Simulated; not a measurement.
Smallest direct gap on the k points sampled of antifluorite Na2S at several levels of theory

No measured gap is used here.

```
level (code)                   value (eV)
-----------------------------  ----------
LDA                         2.27
BLYP                        2.61
PBE                          ___
PBEsol                       ___
RPBE                        2.73
r²SCAN                       ___
B3LYP (VWN-RPA form)        3.92
HSE06                       3.50
PBE0                        4.17
Hartree–Fock                 ___
G0W0@HSE06                  4.87
G0W0@PBEsol                 4.19
```

What belongs in the gaps?


- PBE, value (eV): 2.51
- PBEsol, value (eV): 2.39
- r²SCAN, value (eV): 3.06
- Hartree–Fock, value (eV): 9.58

Computed values are for a static lattice.  G0W0@HSE06: GW on a hybrid start was not checked against another program. Values are at the measured cell. Cutoffs and k meshes differ between the levels. The program's density-functional and Hartree–Fock values are scalar-relativistic unless marked +SOC, with PAW data made under PBE.
